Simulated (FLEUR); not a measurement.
FLEUR run on Yb (Fm-3m, 1 atom in the cell): self-consistent single point.

Method of the run: PBE, all-electron FLAPW (FLEUR), scalar-relativistic valence run with FLEUR.

The change in words: lattice scaled by 0.98. Reference geometry:
```yaml
crystal:
  lattice:
    - [0.00000, 2.69452, 2.69452]
    - [2.69452, 0.00000, 2.69452]
    - [2.69452, 2.69452, 0.00000]
  atoms:
    - { symbol: Yb, position: [0.00000, 0.00000, 0.00000] }
```

Reference input (self-consistent single point, DFT, PBE, all-electron FLAPW (FLEUR), scalar-relativistic valence): Kmax = 3.8 1/bohr; GmaxXC = 15.2 1/bohr; xcFunctional = pbe; jspins = 1; l_soc = F; mode = hist; fermiSmearingEnergy = 0.00367493 Htr; mesh (inpgen div1-3) = 9 9 9; inpgen gamma flag = false; Gmax = 15.2 1/bohr; numbands = 0; maxIterBroyd = 40. This run's input differs from it in these lines:

```diff
@@ -3,5 +3,5 @@
 &input film=f /
-0.0000000000 5.0918972784 5.0918972784
-5.0918972784 0.0000000000 5.0918972784
-5.0918972784 5.0918972784 0.0000000000
+0.0000000000 4.9900599376 4.9900599376
+4.9900599376 0.0000000000 4.9900599376
+4.9900599376 4.9900599376 0.0000000000
 1.0
@@ -42,5 +42,5 @@
          <bravaisMatrix>
-            <row-1>    0.0000000000000000     5.0918972784000003     5.0918972784000003</row-1>
-            <row-2>    5.0918972784000003     0.0000000000000000     5.0918972784000003</row-2>
-            <row-3>    5.0918972784000003     5.0918972784000003     0.0000000000000000</row-3>
+            <row-1>    0.0000000000000000     4.9900599375999999     4.9900599375999999</row-1>
+            <row-2>    4.9900599375999999     0.0000000000000000     4.9900599375999999</row-2>
+            <row-3>    4.9900599375999999     4.9900599375999999     0.0000000000000000</row-3>
          </bravaisMatrix>
```

Output (repeated stretches shortened):

```
 Iteration:     1   Distance:      83.26247228 me/bohr^3
 Iteration:     2   Distance:      15.28986787 me/bohr^3
 Iteration:     3   Distance:      11.49137975 me/bohr^3
 Iteration:     4   Distance:      22.97335898 me/bohr^3
 Iteration:     5   Distance:       5.81532805 me/bohr^3
   [... 14 lines left out ...]
 Iteration:    20   Distance:       0.00096548 me/bohr^3
 Iteration:    21   Distance:       0.00004901 me/bohr^3
 Iteration:    22   Distance:       0.00003350 me/bohr^3
 Iteration:    23   Distance:       0.00000271 me/bohr^3
 Run finished successfully
 Stop message:
   Structural relaxation: Done

[file out, last iteration]
             iter=     24
[...]
          total density-effective poten   -2.4248362782E+04
          total charge density-energy d   -2.9465725394E+02
 Updated energy parameters for spin:           1
[...]
 fermi energy and band-weighting factors:
    0.453603    0.495136    0.560618

[...]
FERMIE:
          first approx. to ef    (T=0)  :   0.217753 htr   (energy of the highest occ. eigenvalue)
          number of occ. states  (T=0)  :        420
          first approx. to seigv (T=0)  :  -4.157890 htr
          sum of weights of occ. states :  12.000000
          sum of semicore charge        :   0.000000 e
FERHIS:  Fermi-Energy by histogram:
          bandgap                     :   0.007530 htr
   [... lines left out ...]
          charge neutrality (T=0)     :   0.000000    (zero if the highest occ. eigenvalue is "entirely" occupied)
     EF_NEWTON:  Adjust Fermi-Energy by Newton-Method.
 Direct bandgap for spin            1 :    1.0508905893810760E-002  Htr
   [... lines left out ...]
 ---->    (input%tkb*entropy) TS=              0.0030172214 htr
 ---->    free energy=                    -14075.9340321175 htr
      extrapolation for T->0
 ---->    total electron energy=          -14075.9325235067 htr
 ***** TOTAL FORCES ON ATOMS *****
 TOTAL FORCE FOR ATOM TYPE=  1  X=  0.000   Y=  0.000   Z=  0.000
                       FX_TOT= 0.000000 FY_TOT= 0.000000 FZ_TOT= 0.000000
 Structural relaxation: Done
```

The run converged in 23 iterations. FLEUR gives forces in its relaxation mode, with a further iteration, so its stop message speaks of a relaxation. Against the reference run the free energy drops by 13.7 meV/atom.

The starting cell has typed, rounded lattice constants, without a prior relaxation at this level. Its lattice was rescaled by a random factor within 2.5 % of one. For this run, on top of that: lattice scaled by 0.98. Spin-orbit coupling is off. Spin polarisation is off. The band gaps in the output are taken over the points of the 9 × 9 × 9 mesh alone, so bands may still cross between them; they don't show that Yb, a metal at ambient pressure, is an insulator here. Values depend on the basis (sphere radii, cutoffs, local orbitals), which need not be converged.

Cost on one core of a shared machine: roughly 50 s.
